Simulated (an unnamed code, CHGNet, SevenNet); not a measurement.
**TiRh (P4/mmm, No. 123): properties by level of theory**

| level (code) | equilibrium lattice constant a (Å) | c axis length (Å) |
|---|---|---|
| CHGNet 0.3.0 (CHGNet) | 2.989 | 3.375 |
| CHGNet-r²SCAN (CHGNet) | ___ | ___ |
| SevenNet-l3i5 (SevenNet) | ___ | 3.441 |
| LDA (unnamed code) | 2.896 | 3.354 |
| PBEsol (unnamed code) | ___ | 3.376 |
| r²SCAN (unnamed code) | 2.950 | 3.385 |

Task: Some entries are withheld; supply them.

Result: 
- CHGNet-r²SCAN (CHGNet), equilibrium lattice constant a (Å): 2.977
- CHGNet-r²SCAN (CHGNet), c axis length (Å): 3.330
- SevenNet-l3i5 (SevenNet), equilibrium lattice constant a (Å): 2.958
- PBEsol (unnamed code), equilibrium lattice constant a (Å): 2.925

The unnamed code's density-functional and Hartree–Fock values are scalar-relativistic unless marked +SOC, with PAW data made under PBE.

Computed values are for the static lattice.
